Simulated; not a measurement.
The starting structures come from a database of crystals and need not be the phases stable at ambient conditions.

Input:

```xyz
4
Lattice="3.4864 0.0000 0.0000 -1.7432 3.0193 0.0000 0.0000 0.0000 4.1780" Properties=species:S:1:pos:R:3 pbc="T T T"
Mg     1.7432     1.0064     3.1335
Mg     0.0000     2.0129     1.0445
O      1.7432     1.0064     1.0445
O      0.0000     2.0129     3.1335
```

Space group of this cell: P6_3/mmc. The cell is taken as given.

The numbers are results of r2SCAN (plane waves, PAW), not measurements.

The current runs along the normal of the first two printed vectors; no spin-orbit coupling. Scaled by the factor s: both lengths across the current (ions clamped). Meshes 12×12×8 and 12×12 across the current in all rows.

```csv
s,mean pressure (GPa),band gap (eV)
0.98,6.1,4.30
1.00,0.1,4.10
1.02,-4.7,?
```

Question: Take the slope of the band gap against ln s from the two given rows, extrapolate to s = 1.02, and say what the run there gives.

Answer: Slope = (4.30 − 4.10) / ln 0.98 = -9.90 eV. The line gives 4.10 + (-9.90) × ln 1.02 = 3.90 eV. The run gives 3.91 eV, about 0.01 eV over the line, which is no more than the rounding of the gaps can resolve: the gap is close to linear in ln s here.
